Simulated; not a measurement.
Consider a 16-atom supercell of AgI in the zinc blende structure (space group F-43m, No. 216; a = 6.5763 Å) at its relaxed geometry.

All numbers come from r2SCAN, PAW, 500 eV (no spin-orbit coupling).

For the base:

```
Item       Result
--------  -------
Pressure  0.0 GPa
```

Now apply this change: a neutral Rh on a Ag site, atoms relaxed at fixed cell, starting from a slightly rattled geometry.

### Question
Estimate the effect on the largest displacement of a host atom from its site in the perfect cell and pressure.

### Answer
The largest displacement of a host atom from its site in the perfect cell amounts to 0.30 Å; the pressure goes from zero to -0.6 GPa.

Other magnetic orders, which the real material may have, were not ruled out. The cell is small, so the values are those of an ordered compound at a high defect concentration; dilute-limit values will differ. The defect cell is spin-polarised and ends with 2.0 μB.
